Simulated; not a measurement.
We look at the formation energy of InP (wurtzite, P6₃mc) from the elements. Reaction: P (black phosphorus) + In (I4/mmm) → InP (wurtzite). A negative value means that the right-hand side lies lower. The value is per atom of the solid.

InP (wurtzite, P6₃mc), 4 atoms in the cell; this is a cell whose start was taken from, or built on, an entry of a structure database, and that this text hasn't matched to a measured one, k-point mesh 12×12×6 on the run's own vectors.
```
CELL_PARAMETERS angstrom
      4.15890     0.00000     0.00000
     -2.07945     3.60171     0.00000
      0.00000     0.00000     6.83296
ATOMIC_POSITIONS crystal
  In 0.66667 0.33333 0.50034
  In 0.33333 0.66667 0.00034
  P  0.66667 0.33333 0.87466
  P  0.33333 0.66667 0.37466
```

P (black phosphorus, Cmce), 4 atoms in the cell, k-point mesh 10×8×10 on the run's own vectors. Conventional cell: a = 3.3227 Å, b = 10.1944 Å, c = 4.1607 Å, α = β = γ = 90.00°.

In (I4/mmm), 1 atom in the cell, k-point mesh 24×24×24 on the run's own vectors. Conventional cell: a = b = 3.374 Å, c = 4.582 Å, α = β = γ = 90.00°.

All numbers come from an electronic-structure code, plane waves with PAW, the program's default PAW set, cutoff 500 eV. The structures are at rest with PBE+D3(BJ); other levels are single points on them. Neutral cells; Fermi-Dirac smearing of at most 0.10 eV in the solids, energies taken to zero width. The lattices are those relaxed with PBE+D3(BJ), so at other levels the solids can be strained. A dispersion term (D3(BJ), or D4 for r2SCAN) was computed beside these levels and is taken off wherever the name lacks it. Nuclei at rest; no vibrational terms. Spin-orbit coupling is left out.

Estimate the value that r2SCAN returns for this input.

-0.40 eV/atom, for P (black phosphorus) + In (I4/mmm) → InP (wurtzite).
